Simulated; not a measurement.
## Sc-slab (1×1) on GaN-ML (1×1), started at antiparallel, no shift (the planes next to the gap being Ga/N below and Sc above; facing Sc atop N, held by symmetry; GaN-ML a predicted or substrate-bound sheet, here free; layers strained to one cell); the local minimum reached from a spacing of 2.1 Å, and from a farther start too

Level of theory: PBE+D3(BJ) (plane waves to 420 eV, PAW). Scalar-relativistic, without spin–orbit coupling. Its k-point mesh 15×15×1, Fermi–Dirac width 0.05 eV. A dipole correction is on.

| Item | Value |
|---|---|
| gap between facing atomic planes | 2.19 Å |
| step of the vacuum level across the stack (top less bottom) | -0.10 eV |
| in-plane strain of Sc-slab against the same thin slab relaxed alone | -1.0 % |
| interaction energy of the frozen layers | -130.4 meV/Å² |
| end of the far start of the same cell | spacing 2.19 Å, energy 0.0 meV/Å² against this one |
| interaction energy without the D3 term at this geometry | -92.0 meV/Å² |
| work functions of the lower and upper faces | 3.69 and 3.60 eV |
| estimate of the barrier from a rigid shift of the sheet's edges | withheld, since binding this strong or this close can mix the sheet's bands with the metal's |
| work function of the free Sc-slab face | 3.71 eV |
| electron barrier by the Schottky–Mott rule, from the layers frozen as in the stack | 0.93 eV |

```xyz
6
Lattice="3.2070 0.0000 0.0000 -1.6035 2.7774 0.0000 0.0000 0.0000 28.7500" Properties=species:S:1:pos:R:3 pbc="T T T"
Ga     0.0000     1.8516     9.3863
N      1.6035     0.9258     9.2457
Sc     1.6035     0.9258    11.5800
Sc     0.0000     1.8516    14.2402
Sc     1.6035     0.9258    16.8564
Sc     0.0000     1.8516    19.3914
```
